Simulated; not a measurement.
Take InHO2 (space group Pmn2_1, No. 31) as the base.

```
CELL_PARAMETERS angstrom
      3.29180     0.00000     0.00000
      0.00000     4.56342     0.00000
      0.00000     0.00000     5.29418
ATOMIC_POSITIONS crystal
  In 0.00000 0.73217 0.99958
  In 0.50000 0.26783 0.49958
  H  0.00000 0.79056 0.48331
  H  0.50000 0.20944 0.98331
  O  0.00000 0.52650 0.63432
  O  0.50000 0.47350 0.13432
  O  0.00000 0.97963 0.36479
  O  0.50000 0.02037 0.86479
```

Levels (PAW): PBEsol (420 eV, no SOC); PBEsol+SOC (420 eV, with spin-orbit coupling).

The geometry is relaxed with PBEsol.

| Property | Result |
|---|---|
| PBEsol lowest conduction level above the VBM at special points | Γ 1.99 eV; Y 4.62 eV; Z 4.84 eV; T 5.74 eV |
| PBEsol pressure | 0.00 GPa |
| PBEsol electron mass | 0.23 mₑ (at Γ) |
| PBEsol valence-band top at Γ | 0.00, -0.01, -0.03 eV |

**Question.** Predict the lowest conduction level above the VBM at special points, pressure, electron mass and valence-band top at Γ from PBEsol+SOC.

**Answer.** The lowest conduction level above the VBM at special points changes from Γ 1.99 eV; Y 4.62 eV; Z 4.84 eV; T 5.74 eV to Γ 1.98 eV; Y 4.61 eV; Z 4.83 eV; T 5.73 eV; the pressure is nearly the same (0.00 GPa against -0.04 GPa); the electron mass remains 0.23 mₑ (at Γ); the valence-band top at Γ (three highest Kramers pairs, from the VBM) goes from 0.00, -0.01, -0.03 eV to 0.00, -0.01, -0.04 eV.

Single points use the geometry relaxed with PBEsol. The spin-orbit shifts are approximate. The levels and masses belong to the bands next to the band gap. Effective masses come from finite differences of ±0.01 Å⁻¹. Whether these cells are dynamically stable was not tested.
